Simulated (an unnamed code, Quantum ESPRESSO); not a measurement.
## NbC (Fm-3m, 2 atoms in the cell) computed with different codes at matched settings

Self-consistent single point.

```yaml
crystal:
  lattice:
    - [0.00000, 2.22632, 2.22632]
    - [2.22632, 0.00000, 2.22632]
    - [2.22632, 2.22632, 0.00000]
  atoms:
    - { symbol: Nb, position: [0.00000, 0.00000, 0.00000] }
    - { symbol: C, position: [0.50000, 0.50000, 0.50000] }
```

Shared settings, as the unnamed code writes them: kpoints.mp_grid.grid = 10 10 10; magnetization.spin_orbit = true; scf.occupations.method = gaussian; scf.occupations.width = 0.1 eV. Potentials and cutoffs stand in the table.

```tsv
code	model	pressure (GPa)	cutoff
Quantum ESPRESSO	PBE, spin-orbit coupling, PseudoDojo fully relativistic norm-conserving (PBE) pseudopotentials	7.16	85 Ry
unnamed code	PBE with spin-orbit coupling, default PAW files	6.55	420 eV
```

The unnamed code's pressure is given at a fixed set of plane waves, as the other plane-wave codes print theirs; with its correction for the finite basis it is 6.71 GPa (the shift shows how far the cutoff is from converged).

The starting cell comes from a database of computed structures (which also holds hypothetical and non-ambient phases and stackings), without a prior relaxation at this level. Its lattice was rescaled by a random factor within 2.5 % of one.

Left out of this page: ABINIT (failed or unconverged); Elk, FLEUR and SIESTA (not drawn, or without a comparable value).

Keys are those of the unnamed code.
